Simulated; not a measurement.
## The (101) surface of orthorhombic GeS in its 1x1 cell (cut with top plane 2 Ge, bottom plane 2 Ge), relaxed from an ideal cut (the real face may reconstruct), outermost plane spacing 0.08 Å in the ideal cut, with 2 Ge a cell over the bulk's ratio, from a spin-polarised start (in the relaxation 2 Ge–S bonds formed; like top atoms buckled by 1.1 Å)

Computed with PBE with D3(BJ) dispersion (plane waves to 420 eV, PAW).

Set-up: 26 atoms, Ge14S12, 12.2 Å thick at the start; mesh 7x3x1; 0.025 eV smearing; dipole correction on; all atoms relaxed; symmetry of the start imposed; spin-polarised from one start with parallel moments (other orders not tried), ending with about 0.5 μB a cell, a value that depends on the mesh; orders that need a larger cell were not tried, no spin-orbit, no U. The slab shows no gap over 0.04 eV on its mesh.

The work function of the top face is 4.08 eV, the ionisation potential (bulk valence edge below the top vacuum level) is 5.03 eV and the energy released by relaxation is 1.11 eV. The cost is about 70 core-minutes (a rough figure).
